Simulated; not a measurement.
Consider ZrS₂ in the CdI2 type structure (space group P-3m1, No. 164; a = 3.635 Å, c = 5.720 Å; layered, stacked along the Cartesian z axis). Axes: x lies along a and z along c of the hexagonal cell.

Method: PBE-D3(BJ), PAW, cutoff 420 eV, without spin-orbit coupling.

The change: the cell is stretched by 0.50 % along x with no lateral relaxation, atoms relaxed at fixed cell.

Task: Predict the stress tensor and what it implies for the stiffness.

Result: Stress of the strained cell less that of the base (GPa, compression positive):
```
  -0.67    0.00    0.00
   0.00   -0.12    0.03
   0.00    0.03   -0.04
```

Then −Δσ_ii/ε with ε = 0.0050 gives relaxed-ion elastic constants: C11 ≈ 135 GPa.

No phonon test of stability was made.
